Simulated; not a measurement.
**Rutile ZnF2**

Calculation: PBEsol (plane waves, PAW).

Numerical settings: plane-wave cutoff 500 eV, 8×8×12 k mesh (along the axes of the cell as run), Fermi–Dirac smearing 0.05 eV, scalar-relativistic PAW data made under PBE.

Cell (relaxed at this level):

```cif
data_F4Zn2
_chemical_formula_sum 'Zn2 F4'
_space_group_name_H-M_alt 'P 1'
_space_group_IT_number 1
_cell_length_a 4.71754
_cell_length_b 4.71754
_cell_length_c 3.12808
_cell_angle_alpha 90.000
_cell_angle_beta 90.000
_cell_angle_gamma 90.000
loop_
_space_group_symop_operation_xyz
  'x, y, z'
loop_
_atom_site_label
_atom_site_type_symbol
_atom_site_fract_x
_atom_site_fract_y
_atom_site_fract_z
_atom_site_occupancy
Zn1 Zn 0.50000 0.50000 0.50000 1
Zn2 Zn 0.00000 0.00000 0.00000 1
F1 F 0.69614 0.69614 0.00000 1
F2 F 0.30386 0.30386 0.00000 1
F3 F 0.80386 0.19614 0.50000 1
F4 F 0.19614 0.80386 0.50000 1
```

```yaml
band_gap: 3.46 eV (on the SCF k mesh)
```

Measured, for comparison: band gap 7.5 ± 0.5 eV (temperature not stated, midpoint of the printed range; as tabulated in Kurzydłowski et al. (2020), arXiv:1912.01850). Computed (rounded) less measured: band gap not scored (a reference that its source doubts or gives as a wide range).

The program is a quantum-chemistry and plane-wave code.
